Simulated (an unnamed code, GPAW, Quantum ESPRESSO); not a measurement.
Code comparison for MoTe2 (P1, 6 atoms in the cell)

Self-consistent single point.

```
CELL_PARAMETERS angstrom
      1.76000    -3.04841     0.00000
      1.76000     3.04841     0.00000
      0.00000     0.00000    13.96000
ATOMIC_POSITIONS crystal
  Te 0.33972 0.64366 0.87762
  Te 0.68308 0.35618 0.38375
  Te 0.67248 0.33391 0.12378
  Te 0.31317 0.64053 0.62159
  Mo 0.32263 0.64889 0.24832
  Mo 0.66891 0.37685 0.74493
```

Shared settings, as the unnamed code writes them: kpoints.mp_grid.grid = 6 6 2; scf.occupations.method = fermi_dirac; scf.occupations.width = 0.01 eV. Potentials and cutoffs stand in the table.

| code | model | pressure (GPa) | largest force (eV/Å) | gap on the mesh (eV) | cutoff |
|---|---|---|---|---|---|
| GPAW | PBE, GPAW PAW datasets PBE (gpaw-data 1.0.1) | 3.57 | 3.347 | 0.698 | 600 eV |
| Quantum ESPRESSO | PBE, PSlibrary ultrasoft (PBE) pseudopotentials | 4.49 | 3.428 | 0.686 | 55 Ry |
| unnamed code | PBE, PAW files | 4.19 | 3.394 | 0.699 | 420 eV |

Size of the force on each atom (eV/Å): Sizes of forces hide their directions.

| code | Te1 | Te2 | Te3 | Te4 | Mo5 | Mo6 |
|---|---|---|---|---|---|---|
| GPAW | 1.527 | 0.942 | 0.981 | 2.151 | 1.866 | 3.347 |
| Quantum ESPRESSO | 1.585 | 0.869 | 1.133 | 2.309 | 1.913 | 3.428 |
| unnamed code | 1.559 | 0.908 | 1.053 | 2.230 | 1.889 | 3.394 |

Gaps are read on the mesh. Another mesh or the band path gives a smaller gap, so these values are not converged in the mesh.

On the unnamed code's run: spin-orbit coupling is off.

The spread over the programs that give each value: pressure within 0.92 GPa; largest force within 0.081 eV/Å; gap on the mesh within 0.013 eV.

The unnamed code's pressure is given at a fixed set of plane waves, as the other plane-wave codes print theirs; with its correction for the finite basis it is 4.22 GPa.

On the base mesh (5 5 1) the same programs gave: the unnamed code pressure 4.40 GPa, gap on the mesh 0.641 eV; Quantum ESPRESSO pressure 4.70 GPa, gap on the mesh 0.621 eV; GPAW pressure 3.78 GPa, gap on the mesh 0.632 eV.

The values differ from the base mesh's, so the mesh still matters here: the table compares the programs at equal settings.

The starting cell has typed, rounded lattice constants, without a prior relaxation at this level. Its atoms were displaced at random from the sites of space group no. 194.

Left out of this page: CP2K (on another mesh).

Keys are those of the unnamed code.
